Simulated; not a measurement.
Model: beta-cristobalite SiO2(100) with geminal silanols, 2x2 cell, lowest Si atoms H-capped and held; cell 10.3 x 10.3 Å; in-plane lattice constant set by hand; about 5 Å thick over the host's atoms, 20 atoms held. These are PBE-D3(BJ) (plane waves to 420 eV, PAW) values and carry that method's errors. Sampling: 1x1x1 k points. The slab states were run without spin polarisation. No spin-orbit coupling. No Hubbard U. A thicker slab, a larger cell or a denser mesh can move such energies by a tenth of an eV or more. No zero-point or entropy terms are included. Each state was relaxed from one prepared geometry.

End state of this step: WF6 exchanges a ligand with a surface O-H group and HF forms. Atoms near the product:

| atom | x (Å) | y (Å) | z (Å) |
|---|---|---|---|
| Si(0) | 0.169 | 0.275 | 5.760 |
| Si(1) | 0.359 | 5.394 | 5.741 |
| Si(2) | 5.318 | 0.383 | 5.760 |
| Si(4) | 0.114 | 2.804 | 3.949 |
| Si(6) | 5.218 | 2.947 | 3.951 |
| O(13) | 0.577 | 1.437 | 4.686 |
| O(14) | -0.188 | 4.053 | 4.968 |
| O(16) | 5.691 | 1.775 | 4.974 |
| O(18) | 4.963 | 4.384 | 4.716 |
| O(20) | 1.303 | 3.286 | 2.939 |
| O(24) | 3.903 | 2.484 | 3.137 |
| O(36) | 1.532 | 0.032 | 6.662 |
| O(40) | 1.842 | 5.030 | 6.373 |
| H(41) | 2.233 | 5.688 | 6.977 |
| O(44) | 4.255 | 0.505 | 6.964 |
| H(45) | 3.295 | 0.576 | 6.763 |
| O(50) | 5.303 | 5.540 | 7.091 |
| H(51) | 2.552 | 3.664 | 6.195 |
| W(a0) | 4.914 | 6.299 | 8.722 |
| F(a1) | 2.938 | 2.794 | 6.013 |
| F(a2) | 4.473 | 7.227 | 10.279 |
| F(a3) | 6.520 | 5.772 | 9.480 |
| F(a4) | 3.229 | 6.854 | 8.041 |
| F(a5) | 4.098 | 4.770 | 9.377 |
| F(a6) | 5.697 | 7.910 | 8.141 |

What energy does it take to move HF into the gas, one a cell, with the surface relaxed behind it, and what are its closest contacts before it leaves?

0.42 eV. Its closest contacts to the rest of the cell: H(51)...O(40) 1.55 Å, H(51)...H(41) 2.19 Å, F(a1)...H(45) 2.37 Å.

The cristobalite slab is an idealised model of a hydroxylated silica surface, not a relaxed bulk phase.
